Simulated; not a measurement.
Surface energy of the (31-40) surface of hcp Mg in its 1x1 cell, outermost plane spacing 0.51 Å in the ideal cut, worked from total energies, which count from the potentials' own zero.

Computed with PBEsol, at the PBE geometry (plane waves to 420 eV, PAW).

Set-up: 28 atoms, 10.5 Å thick at the start; mesh 7x4x1; 0.1 eV smearing; dipole correction on; single point; on the structure that PBE left under its start's symmetry; no spin, no spin-orbit, no U.

```json
[
 {"quantity": "slab, Mg28", "value": "-53531.8174 eV"},
 {"quantity": "bulk cell, Mg2, on the slab's in-plane mesh", "value": "-3824.0993 eV"},
 {"quantity": "area of one face", "value": "59.737 Å²"}
]
```

Problem. What surface energy follows, as the mean over the slab's two faces?

Solution. the slab holds N = 14 bulk cells, so E(slab) − N·E(bulk) = 5.572 eV. Divided by 2A = 119.47 Å² this is 46.6 meV/Å², and with 1 eV/Å² = 16.02 J/m², γ = 0.75 J/m².
